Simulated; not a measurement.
**Several settings varied on C (P6/mmm, 2 atoms in the cell)**

```
CELL_PARAMETERS angstrom
      2.48037     0.00000     0.00000
     -1.24019     2.14806     0.00000
      0.00000     0.00000    20.09828
ATOMIC_POSITIONS crystal
  C  0.66667 0.33333 0.00000
  C  0.33333 0.66667 0.00000
```

Base method: LDA (PW92), default PAW files made with PBE (plane waves).

Base settings: basis.ecutwfc = 420 eV; kpoints.mp_grid.grid = 15 15 2; hamiltonian.xc = lda; hamiltonian.pseudopotentials = {kind: paw} (the program's default PAW files); scf.occupations.method = fermi_dirac; scf.occupations.width = 0.1 eV.

The count of work is k-points × plane waves × bands × iterations; it is no time. Core times come from one kind of shared machine, to one figure; runs under 30 s give none.

**The force threshold of a relaxation**

On C (P-3m1, 2 atoms in the cell): one atom moved by 0.15 angstrom.

In this ladder: relax = atoms.

The mesh stays at the base's, so the ladder's end is converged at best in this setting alone.

Only quantities that move along the ladder and can be compared are tabulated.

| relax.f_tol | largest force left (eV/Å) | relaxation steps |
|---|---|---|
| 0.2 eV/Å | 0.0118 | 3 |
| 0.1 eV/Å | 0.0119 | 4 |
| 0.05 eV/Å | 0.0119 | 4 |
| 0.03 eV/Å | 0.0119 | 4 |
| 0.02 eV/Å | 0.0119 | 4 |
| 0.01 eV/Å | 0.0003 | 5 |
| 0.005 eV/Å | 0.0002 | 5 |
| 0.002 eV/Å | 0.0001 | 6 |
| 0.001 eV/Å | 0.0001 | 6 |

Coarsest relax.f_tol that holds the largest force left within 0.01 eV/Å of the last step, with all finer ones: 0.01 eV/Å; the step before is off by 0.012 eV/Å.

**The size of a vacancy's supercell**

On C (P6/mmm, 4 atoms in the cell), and larger cells.

Steps: 2 x 1 x 1 supercell, one C atom taken out, nothing relaxed; 2 x 2 x 1 supercell, one C atom taken out, nothing relaxed; then 2 x 2 x 2, 3 x 2 x 2, 3 x 3 x 2 and 3 x 3 x 3, each with one C atom taken out, with the mesh thinned in proportion. The crystal is a single flat sheet with vacuum, so the third factor only adds sheets across the vacuum. No starting magnetic moments were set, though a vacancy in graphene can carry a moment.

Only quantities that move along the ladder and can be compared are tabulated.

| atoms | unrelaxed vacancy energy (eV) | count of work / last | core time / last (rough) |
|---|---|---|---|
| 4 | 7.404 | 0.11 | – |
| 8 | 7.791 | 0.075 | – |
| 16 | 7.789 | 0.15 | – |
| 24 | 8.312 | 0.71 | 0.3 |
| 36 | 8.533 | 0.38 | 0.1 |
| 54 | 8.533 | 1.0 | 1 |

The ladder doesn't show a converged vacancy energy. From 36 to 54 atoms it only adds a sheet across the vacuum, at the same 3 x 3 size in the plane, just as from 8 to 16 atoms at 2 x 2; both steps leave the energy nearly unchanged. Every widening in the plane raised it, and no cell wider than 3 x 3 was run.

On the base run: the starting cell comes from a database of computed structures (which also holds hypothetical and non-ambient phases and stackings), without a prior relaxation at this level. Its lattice was rescaled by up to half a per cent.

Keys are those of the program.
